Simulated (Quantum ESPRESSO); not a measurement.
A series of runs on Ca3GeN (Pm-3m, 5 atoms in the cell)

```
CELL_PARAMETERS angstrom
      4.75730     0.00000     0.00000
      0.00000     4.75730     0.00000
      0.00000     0.00000     4.75730
ATOMIC_POSITIONS crystal
  N  0.50000 0.50000 0.50000
  Ge 0.00000 0.00000 0.00000
  Ca 0.00000 0.50000 0.50000
  Ca 0.50000 0.00000 0.50000
  Ca 0.50000 0.50000 0.00000
```

Base run A: Quantum ESPRESSO with PBEsol, GBRV 1.5 ultrasoft (PBESOL) pseudopotentials, self-consistent single point.

Its settings: ecutwfc = 50 Ry; ecutrho = 250 Ry; occupations = smearing; smearing = cold; degauss = 0.0073499 Ry; potentials = {N: n_pbesol_v1.2.uspp.F.UPF, Ge: ge_pbesol_v1.4.uspp.F.UPF, Ca: ca_pbesol_v1.uspp.F.UPF}; K_POINTS = automatic 5 5 5 0 0 0; conv_thr = 1e-09 Ry; mixing_beta = 0.7.

The starting cell comes from a database of published, mostly measured structures (it also holds non-ambient and calculated ones), without a prior relaxation at this level.

ΔF is the free energy per atom less that of run A. The 5 5 5 k-mesh is held fixed throughout. Ca3GeN has an odd number of electrons per cell and is a metal in these runs without spin polarisation, so the shifts of about 1 meV/atom at small degauss reflect the coarse mesh as well as the smearing; a smaller degauss is not closer to the converged energy unless the mesh is made denser too.

```tsv
run	degauss	ΔF (meV/atom)	pressure (GPa)	TS (meV/atom)
A	0.0073499 Ry	0.00	-0.07	0.9
B	0.000146997 Ry	1.26	-0.07	0.0
C	0.000734986 Ry	1.11	-0.07	0.2
D	0.0018375 Ry	0.82	-0.07	0.5
E	0.0036749 Ry	0.36	-0.07	0.7
F	0.011025 Ry	-0.34	-0.05	-0.3
G	0.0147 Ry	0.37	-0.04	-4.3
H	0.02205 Ry	2.7	-0.01	-8.8
I	0.036749 Ry	16.1	0.09	-41.7
```

Run H against A: The free energy goes up by 2.7 meV/atom and the pressure hardly changes (-0.07 to -0.01 GPa).

Run D against A: The free energy hardly moves (within 1 meV/atom) and the pressure stays at -0.07 GPa.

Run C against A: The free energy rises by 1.1 meV/atom and the pressure stays at -0.07 GPa.

Left out of this page: 1 run of the series unsound by tests on forces, stress, charge or solver warnings.
